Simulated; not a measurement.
Worked example: zone-centre phonon calculation of hexagonal-diamond Si (P6_3/mmc, 4 atoms in the cell; not the ordinary cubic phase).

Method of the run: LDA (PW92), default PAW files made with PBE (plane waves).

```yaml
crystal:
  lattice:
    - [3.81216, 0.00000, 0.00000]
    - [-1.90608, 3.30143, 0.00000]
    - [0.00000, 0.00000, 6.30096]
  atoms:
    - { symbol: Si, position: [0.33333, 0.66667, 0.06301] }
    - { symbol: Si, position: [0.66667, 0.33333, 0.93699] }
    - { symbol: Si, position: [0.66667, 0.33333, 0.56301] }
    - { symbol: Si, position: [0.33333, 0.66667, 0.43699] }
```

Reference input (self-consistent single point, DFT, LDA (PW92), plane waves, default PAW files made with PBE): basis.ecutwfc = 420 eV; kpoints.mp_grid.grid = 8 8 4; hamiltonian.xc = lda; hamiltonian.pseudopotentials = {kind: paw} (the program's default PAW files); scf.occupations.method = fermi_dirac; scf.occupations.width = 0.05 eV. This run's input differs from it in these lines:

Input:
```diff
@@ -15,3 +15,3 @@
   mp_grid:
-    grid: [8, 8, 4]
+    grid: [5, 5, 3]
 hamiltonian:
@@ -22,8 +22,7 @@
   occupations:
-    method: fermi_dirac
-    width: 0.05
-output:
-  forces: true
-  eigenvalues: true
-  stress: true
+    method: fixed
+phonons:
+  method: dfpt
+  dielectric: true
+  rigid_motions: translations
```

The program printed (abridged):

```
SCF iter   1: F=—  HF=-2434.466986 eV  |F-HF|=—  |Δ(HF+E_count)|=         —  Δρ=3.79e-3  dr2=7.44e-3  ethr=1.77e-3  ⟨swp⟩=4.3  Hψ=1670  notcnv=0  defer=45
all-band conjugate gradients solve this SCF's bands
preconditioner: auto → none
SCF iter   2: F=—  HF=-2434.465304 eV  |F-HF|=—  |Δ(HF+E_count)|=   1.68e-3  Δρ=1.72e-3  dr2=1.33e-3  ethr=4.65e-5  ⟨swp⟩=2.6  Hψ=660  notcnv=0  defer=47
SCF iter   3: F=—  HF=-2434.465011 eV  |F-HF|=—  |Δ(HF+E_count)|=   2.93e-4  Δρ=1.49e-4  dr2=1.05e-5  ethr=8.31e-6  ⟨swp⟩=3.0  Hψ=522  notcnv=0  defer=47
SCF iter   4: F=—  HF=-2434.465012 eV  |F-HF|=—  |Δ(HF+E_count)|=   6.67e-7  Δρ=1.28e-5  dr2=9.21e-8  ethr=6.57e-8  ⟨swp⟩=1.8  Hψ=362  notcnv=0  defer=30
SCF iter   5: F=—  HF=-2434.465013 eV  |F-HF|=—  |Δ(HF+E_count)|=   1.16e-6  Δρ=3.61e-6  dr2=4.79e-9  ethr=5.75e-10  ⟨swp⟩=2.1  Hψ=467  notcnv=0  defer=2
SCF iter   6: F=-2434.465013 eV  HF=-2434.465013 eV  |F-HF|=5.46e-12  |Δ(HF+E_count)|=   1.53e-9  Δρ=2.55e-7  dr2=4.34e-11  ethr=1.00e-12  ⟨swp⟩=7.5  Hψ=2058  notcnv=0
SCF 1 converged in 6 iterations: F = -2434.465013 eV  dr2 = 4.34e-11
DFPT response loops at Γ: preconditioner auto → Resta (q_TF=auto, 2.089 Å⁻¹)  ε∞=12.3 (no band partly filled) …
── the response to a field inside a basis, on 14×14×8 k-points: an SCF that follows is theirs, and a resumed run solves both again ──
Crystal: 4 atoms, lattice volume = 79.301 Å³
Bands: 9, of which v1, the nominal top of the filled ones, is band 8 counted from 1 (7 counted from 0)
k-points: 224 of 1568 (irreducible under 8 space group operations)
Initial density: handed on by an earlier stage of this run
Initial wavefunctions: pseudopotential atomic-orbital guess (no wavefunctions were taken with the density)
   [... lines left out ...]
WARN: field response: ε∞ stands inside a basis, on 14×14×8 points …
Free energy (F): -2434.465013 eV
Fermi energy:    6.427432 eV
   [... lines left out ...]
        505.88      1             0.0000
        507.37      2             0.0000
  optical modes at Γ + LO–TO along q̂ = [0.0000, 0.0000, 1.0000]:
      ω (cm⁻¹)  modes    IR ((D/Å)²/amu)
         90.21      2             0.0000
        372.82      1             0.0000
        407.07      1             0.0000
        491.11      2             0.0000
        505.88      1             0.0000
        507.37      2             0.0000
```

The run took 10 SCF iterations in all, over two SCFs: one on the 5×5×3 mesh and one on the denser mesh of the field response.

Summary of the result:
- Free energy E − TS (on the zero of these files): -2434.4650 eV
- Top of the valence band (on the code's own zero): 6.43 eV
- Gap on the coarse 5×5×3 mesh: 0.40 eV (the reference input's 8×8×4 mesh gives 0.28 eV)
- Zone-centre frequencies (cm⁻¹; negative means imaginary): 0, 0, 0, 90, 90, 373, 407, 491, 491, 506, 507, 507
- ε∞, solved on a denser 14×14×8 mesh, with an estimated mesh error of 0.06 (xx, yy, zz): 13.0, 13.0, 14.1
- Born charges, also from the 14×14×8 mesh (mean of the diagonal, e): Si 0.00, Si 0.00, Si 0.00, Si 0.00

The starting cell comes from a database of computed structures (which also holds hypothetical and non-ambient phases and stackings), without a prior relaxation at this level. Its lattice was rescaled by up to half a per cent.

Cost on one core of a shared machine: roughly 90 s.
